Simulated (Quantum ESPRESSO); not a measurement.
Quantum ESPRESSO run on CaGe2Pd2 (I4mm, 5 atoms in the cell): self-consistent single point.

Method of the run: PBEsol, PSlibrary ultrasoft (PBE) pseudopotentials (plane waves; Quantum ESPRESSO).

```xyz
5
Lattice="-2.1438 2.1438 5.0308 2.1438 -2.1438 5.0308 2.1438 2.1438 -5.0308" Properties=species:S:1:pos:R:3 pbc="T T T"
Ca     0.0000     0.0000     0.0500
Ge     0.0000     0.0000     3.7853
Ge     0.0000     0.0000     6.2763
Pd     0.0000     2.1438     2.5154
Pd     2.1438     0.0000     2.5154
```

Reference input (self-consistent single point, DFT, PBEsol, plane waves, PSlibrary ultrasoft (PBE) pseudopotentials): ecutwfc = 50 Ry; ecutrho = 600 Ry; occupations = smearing; smearing = gauss; degauss = 0.0073499 Ry; input_dft = pbesol; K_POINTS = automatic 5 5 5 0 0 0; conv_thr = 1e-09 Ry; mixing_beta = 0.4. This run's input differs from it in these lines:

```diff
@@ -14,4 +14,4 @@
   occupations = 'smearing'
-  smearing = 'gauss'
-  degauss = 0.0073499
+  smearing = 'mp'
+  degauss = 0.000734986
   input_dft = 'pbesol'
@@ -33,3 +33,3 @@
 K_POINTS {automatic}
-5 5 5  0 0 0
+8 8 8  0 0 0
 CELL_PARAMETERS {angstrom}
```

Log, with long lists cut:

```
     Self-consistent Calculation

     iteration #  1     ecut=    50.00 Ry     beta= 0.40

     Threshold (ethr) on eigenvalues was too large:
     Diagonalizing with lowered threshold

     Minimization algorithm failed to find Fermi energy: reverting to bisection
     Possible cause: smearing is larger than the electronic band-gap.

     total energy              =    -233.67853435 Ry
     estimated scf accuracy    <       0.37311727 Ry

     iteration #  2     ecut=    50.00 Ry     beta= 0.40

     total energy              =    -233.77763446 Ry
     estimated scf accuracy    <       0.23733288 Ry

     iteration #  3     ecut=    50.00 Ry     beta= 0.40

     total energy              =    -233.80684670 Ry
     estimated scf accuracy    <       0.00825967 Ry

   [... 8 blocks of this kind left out ...]

     iteration # 12     ecut=    50.00 Ry     beta= 0.40

     total energy              =    -233.81332368 Ry
     estimated scf accuracy    <          7.9E-09 Ry

     iteration # 13     ecut=    50.00 Ry     beta= 0.40
     c_bands:  1 eigenvalues not converged
     End of self-consistent calculation

     the Fermi energy is    10.2239 ev

!    total energy              =    -233.81332369 Ry
     estimated scf accuracy    <          6.7E-11 Ry
     smearing contrib. (-TS)   =      -0.00000282 Ry
     internal energy E=F+TS    =    -233.81332087 Ry

     convergence has been achieved in  13 iterations

     Forces acting on atoms (cartesian axes, Ry/au):

     atom    1 type  1   force =     0.00000000    0.00000000   -0.00647260
     atom    2 type  2   force =    -0.00000000   -0.00000000    0.00563778
     atom    3 type  2   force =     0.00000000    0.00000000   -0.00334363
     atom    4 type  3   force =     0.00000000    0.00000000    0.00208923
     atom    5 type  3   force =     0.00000000    0.00000000    0.00208923

     Total force =     0.009674     Total SCF correction =     0.000008

          total   stress  (Ry/bohr**3)                   (kbar)     P=        5.56
   0.00002406   0.00000000  -0.00000000            3.54        0.00       -0.00
  -0.00000000   0.00002406  -0.00000000           -0.00        3.54       -0.00
  -0.00000000  -0.00000000   0.00006524           -0.00       -0.00        9.60

   JOB DONE.
```

The run converged in 13 iterations. Against the reference run the free energy rises by 5.1 meV/atom, the pressure goes from 0.52 to 0.56 GPa, the zz stress (positive for compression) goes from 1.30 to 0.96 GPa and the largest force (on Ca) goes from 0.172 to 0.166 eV/Å. The forces on Ge change far more: along z, from 0.061 to 0.145 eV/Å on the first and from 0.011 to -0.086 eV/Å on the second. Smearing and k-mesh change together here, and neither run is shown to be converged in them; so narrow a smearing in a metal needs a dense mesh.

The starting cell comes from a database of computed structures (which also holds hypothetical and non-ambient phases and stackings), without a prior relaxation at this level. Its lattice was rescaled by up to half a per cent. One atom was moved a little off its site on purpose. Spin polarisation is off.

Cost on one core of a shared machine: roughly 4 min.
